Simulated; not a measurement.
The parent structure is a 20-atom supercell of PbTiO3 in the cubic perovskite structure (space group Pm-3m, No. 221) at its relaxed geometry.

```xyz
20
Lattice="3.9193 -3.9193 -3.9193 -3.9193 3.9193 -3.9193 3.9193 3.9193 3.9193" Properties=species:S:1:pos:R:3 pbc="T T T"
Pb     0.0000     0.0000    -3.9193
Pb     0.0000     0.0000     0.0000
Pb     3.9193     0.0000    -3.9193
Pb     3.9193     0.0000     0.0000
Ti     1.9597     1.9597    -1.9597
Ti     5.8790    -1.9597    -1.9597
Ti     5.8790     1.9597    -1.9597
Ti     5.8790     1.9597     1.9597
O      0.0000     1.9597    -1.9597
O      3.9193    -1.9597    -1.9597
O      3.9193     1.9597    -1.9597
O      3.9193     1.9597     1.9597
O      1.9597     1.9597    -3.9193
O      1.9597     1.9597     0.0000
O      1.9597     5.8790     0.0000
O      5.8790     1.9597     0.0000
O      1.9597     0.0000    -1.9597
O      1.9597     0.0000    -5.8790
O      5.8790     0.0000    -1.9597
O      1.9597     3.9193    -1.9597
```

The values are results of Kohn–Sham DFT with the PBEsol functional, run with PAW and 420 eV plane waves, no spin-orbit coupling, not measurements.

Base values:

| Property | Value |
|---|---|
| Pressure | 0.0 GPa |

One thing is altered: one Ti atom is replaced by Be, atoms relaxed at fixed cell, starting from a slightly rattled geometry.

Tabulated Pauling electronegativity and covalent radius: Ti 1.54, 1.60 Å; Be 1.57, 0.96 Å.

Q: Predict the new total moment of the cell, largest displacement of a host atom from its site in the perfect cell and pressure.

A: The total moment of the cell amounts to 0.0 μB; the largest displacement of a host atom from its site in the perfect cell is 0.77 Å; the pressure goes from zero to 1.3 GPa.

The magnetic state is the one reached from the starting moments; the real material's order can differ, and small cells can't hold many antiferromagnetic ones. In so small a cell the defect repeats every few ångströms: this is an ordered compound, not a dilute defect. Starting moments died away, wholly or in part, for Be on a Ti site; another magnetic solution may exist. No Hubbard U is applied, and correlation can decide whether such a compound is a metal. Spin-polarised in the final run: Be on a Ti site; the other runs are not. Many cubic perovskites are stable only at high temperature; tilts and polar distortions were not tested. Gaps under 0.05 eV, about the width of the smearing, are given as zero. The defect cell is spin-polarised and ends with 0.0 μB. This is not the structure that PbTiO3 has at room temperature and ambient pressure.
